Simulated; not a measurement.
## P_N (metastable zinc-blende AlN host)

Computed with PBE, PAW (plane waves to 420 eV). A 2×2×2 supercell of 64 sites was used; the energies come from a 2×2×2 shifted sampling of its zone. Site at the start: the N site. These values are not converged in cell size to better than tenths of an eV. The semilocal functional narrows the gap, so deep levels can fall outside it. Spin–orbit coupling is left out. Each state is the lowest found from its start. P has as many valence electrons as N; in the −1 cell the added electron spreads over the whole cell, with almost no moment on any one atom, so that row shows a carrier in the host and not a charge state bound to the defect.

Formation energies E_f are those of the neutral cell. Chemical conditions: Al-rich (Δμ(N) = -2.69 eV, Δμ(P) = -1.26 eV, bounded by zinc-blende AlP; only phases computed here count, gases as isolated molecules at 0 K); N-rich (Δμ(N) = 0.00 eV, Δμ(P) = -0.69 eV, bounded by P3N5 (C2/c); only phases computed here count, gases as isolated molecules at 0 K). Reference phases: N: N2 molecule in a box, P: black phosphorus.

| charge | moment (μB) | largest move off a lattice site (Å) | E_f, Al-rich (eV) | E_f, N-rich (eV) |
|---|---|---|---|---|
| +1 | 1.0 | 0.33 | – | – |
| 0 | not spin-polarised | 0.28 | 2.59 | 4.71 |
| −1 | 1.0 | 0.30 | – | – |
